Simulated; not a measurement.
Take CdGeAs2 in the chalcopyrite structure (space group I-42d, No. 122) as the base.

```xyz
8
Lattice="-3.0238 3.0238 5.7442 3.0238 -3.0238 5.7442 3.0238 3.0238 -5.7442" Properties=species:S:1:pos:R:3 pbc="T T T"
Cd     0.0000     0.0000     0.0000
Cd     0.0000     3.0238     2.8721
Ge     0.0000     0.0000     5.7442
Ge     3.0238     0.0000     2.8721
As     1.3503     1.5119     7.1802
As     1.5119    -1.3503     4.3081
As     1.6735     1.5119     1.4360
As     1.5119     4.3741    -1.4360
```

Cartesian axes are those of the cell as printed.

Calculations: PBE (plane waves to 420 eV, PAW, without spin-orbit coupling).

It is then changed as follows: the cell is compressed by 0.75 % along z with no lateral relaxation; the atoms relax in the strained cell.

### Question
Predict the stress tensor and what it implies for the stiffness.

### Answer
Stress of the strained cell less that of the base (GPa, compression positive):
```
   0.31    0.00    0.00
   0.00    0.31    0.00
   0.00    0.00    0.54
```

Then −Δσ_ii/ε with ε = -0.0075 gives relaxed-ion elastic constants: C33 ≈ 72 GPa, C13 ≈ 42 GPa and C23 ≈ 42 GPa.

Stability against distortions was not tested.

The program is a quantum-chemistry and plane-wave code.
